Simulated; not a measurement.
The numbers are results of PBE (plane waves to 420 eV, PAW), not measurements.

Plane-averaged electrostatic potential energy along the normal, in eV from the Fermi level, for Li on the 1x1 (111) surface of fcc Ni, ferromagnetic, one in a 2x2 cell, started at the site 'bridge Ni-Ni (span 2.5 Å)':

| z (Å) | V (eV) |
|---|---|
| 5.38 | 5.07 |
| 5.67 | 5.07 |
| 5.95 | 5.06 |
| 6.23 | 5.06 |
| 6.52 | 5.06 |
| 6.80 | 5.04 |
| 7.08 | 5.02 |
| 7.37 | 4.97 |
| 7.65 | 4.86 |
| 7.93 | 4.63 |
| 8.22 | 4.16 |
| 8.50 | 3.16 |
| 8.78 | 1.04 |
| 9.07 | -5.02 |
| 9.35 | -14.26 |
| 9.63 | -20.24 |
| 9.92 | -19.00 |
| 10.20 | -11.39 |
| 10.48 | -3.01 |
| 10.77 | -0.51 |
| 11.05 | -4.84 |
| 11.33 | -13.79 |
| 11.62 | -20.14 |
| 11.90 | -19.53 |
| 12.18 | -12.33 |
| 12.47 | -3.63 |
| 12.75 | -0.34 |
| 13.03 | -3.56 |
| 13.32 | -12.21 |
| 13.60 | -19.45 |
| 13.88 | -20.14 |
| 14.17 | -13.85 |
| 14.45 | -4.89 |
| 14.73 | -0.44 |
| 15.02 | -2.69 |
| 15.30 | -10.82 |
| 15.58 | -18.58 |
| 15.87 | -20.23 |
| 16.15 | -14.63 |
| 16.43 | -5.50 |
| 16.72 | 0.59 |
| 17.00 | 2.24 |
| 17.28 | 2.00 |
| 17.57 | 1.03 |
| 17.85 | 0.47 |
| 18.13 | 0.75 |
| 18.42 | 1.36 |
| 18.70 | 1.65 |
| 18.98 | 1.80 |
| 19.27 | 1.89 |
| 19.55 | 1.95 |
| 19.83 | 1.99 |
| 20.12 | 2.02 |
| 20.40 | 2.03 |
| 20.68 | 2.04 |
| 20.97 | 2.05 |
| 21.25 | 2.05 |
| 21.53 | 2.05 |
| 21.82 | 2.05 |
| 22.10 | 2.05 |

Model: 17-atom slab, 6.0 Å thick at the start under the adsorbate (thin: gaps and levels are the slab's own), 7x7x1 mesh, Fermi-Dirac 0.1 eV, dipole correction, 8 atoms held, the rest relaxed; held to the start's symmetry, so lower structures may exist; spin-polarised, no spin-orbit, no U, no dispersion correction. At the end it is bonded to 4 Ni. In PBE it is, or lies within 0.03 eV of, the lowest of the starts that converged.

### Question
The surface cell has an area of 21.45 Å². What dipole along the normal does the step between the two vacuum levels imply?

### Answer
the top vacuum level lies 3.01 eV below the bottom one; p = −ε₀ A ΔV (ε₀ = 0.005526 e/(V·Å)) gives 0.36 e·Å a cell.
